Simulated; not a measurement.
**A computed series for BAsO4: response to strain**

Start from BAsO4 (space group I-4, No. 82).

```
BAsO4
1.0
   -2.25535     2.25535     3.39935
    2.25535    -2.25535     3.39935
    2.25535     2.25535    -3.39935
B As O
1 1 4
Direct
  0.25000   0.75000   0.50000
  0.00000   0.00000   0.00000
  0.14372   0.02624   0.43562
  0.97376   0.40937   0.11747
  0.59063   0.70810   0.56438
  0.29190   0.85628   0.88253
```

Cartesian axes are those of the cell as printed.

Strains are applied to the cell and any free atomic positions relax; under stress the whole cell relaxes.

Computed with PBEsol (plane waves to 420 eV, PAW, no SOC).

Notes on the quantities. energy relative to the base: free energy F.

| change | gap character | smallest direct gap | band gap | energy relative to the base |
|---|---|---|---|---|
| base | – | 5.06 eV | 4.59 eV | 0 meV/atom |
| uniaxial strain ε_xx = +0.13 % | indirect, L₂ → Γ | 5.06 eV | 4.59 eV | 0.0 meV/atom |
| uniaxial stress, 1 GPa compression along x | indirect, L₂ → Γ | 5.06 eV | 4.60 eV | +0.4 meV/atom |
| tensor shear ε_xz = +0.73 % | indirect, Y → Γ | [?] | [?] | +0.4 meV/atom |

Task: Some entries are withheld; estimate them.

Result: 
- tensor shear ε_xz = +0.73 %, smallest direct gap: 5.05 eV
- tensor shear ε_xz = +0.73 %, band gap: 4.58 eV

Stability under load was not tested beyond the relaxation. Labels are those of the standard path for the cell's own space group.

The program is a quantum-chemistry and plane-wave code.
